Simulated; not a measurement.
# Surface energy of the Ag(110) slab, the mean of its two faces: levels of theory

This concerns the surface energy of the Ag(110) slab, the mean of its two faces. Reaction: 13 Ag (fcc) → cell A.

A: a slab of Ag (fcc, Fm-3m) cut along (110), 13 atoms, rectangular cell of 4.15 × 2.93 Å (12.2 Å²), symmetry Pmmm, 17.4 Å thick under 16 Å of vacuum, in-plane vectors held at the crystal's; planes from bottom to top: Ag × 13; all atoms within 0.5 Å of the crystal's sites, so no reconstruction; spin state with PBE: run without spin.

The program with PAW potentials; structures come from PBE relaxations, nuclei static, no net charge. The program runs with its default PAW set. Other levels take these structures. The lattices are those relaxed with PBE, so at other levels the solids can be strained, which adds to the spread. A dispersion term (D3(BJ), or D4 for r2SCAN) was computed beside these levels and is taken off wherever the name lacks it.

```json
[
 {"Level": "PBE", "value (J/m²)": "0.89"},
 {"Level": "PBE+D3(BJ)", "value (J/m²)": "(withheld)"},
 {"Level": "LDA", "value (J/m²)": "1.31"},
 {"Level": "PBEsol", "value (J/m²)": "1.15"},
 {"Level": "RPBE", "value (J/m²)": "(withheld)"},
 {"Level": "r2SCAN+D4", "value (J/m²)": "1.27"}
]
```

Q: Fill in the missing entries.

A: 
- PBE+D3(BJ), value (J/m²): 1.47
- RPBE, value (J/m²): 0.68

The levels span 0.79 J/m², from RPBE (0.68) to PBE+D3(BJ) (1.47).

Rough cost of one single point on cell A, against PBEsol's on the same shared machine and with each level's own mesh and cutoff: r2SCAN within a factor of 2.
